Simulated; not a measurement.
## A computed series for AlAs: thickness series

The reference is AlAs in the wurtzite structure (space group P6_3mc, No. 186; a = 4.041 Å, c = 6.644 Å; a model cell, its experimental status unchecked). Axes: x lies along a and z along c of the hexagonal cell.

Free-standing slabs (4 atom(s) a layer) normal to the y axis with 15 Å of vacuum; in-plane cell held at bulk.

Computed with Kohn–Sham DFT with the PBE functional, run with PAW and 420 eV plane waves, without spin-orbit coupling.

Notes on the quantities. excess energy per area of both faces: slab less bulk energy over the cell's area: twice a surface energy.

| case | smallest direct gap | shortest interatomic distance | band gap | excess energy per area of both faces | thickness between the outermost nuclei |
|---|---|---|---|---|---|
| base | 1.70 eV | 2.478 Å | 1.70 eV | – | – |
| 1 layer | – | 2.418 Å | 2.40 eV | – | 1.75 Å |
| 2 layers | 1.71 eV | 2.381 Å | 1.63 eV | 1.22 J/m² | 5.17 Å |
| 3 layers | 1.67 eV | 2.373 Å | 1.57 eV | 1.24 J/m² | 8.68 Å |
| 4 layers | 1.62 eV | 2.372 Å | 1.49 eV | 1.24 J/m² | 12.18 Å |

The excess energy carries the mismatch between the slab's and the bulk's meshes. Stability against distortions was not tested. This is not the structure that AlAs has at room temperature and ambient pressure.
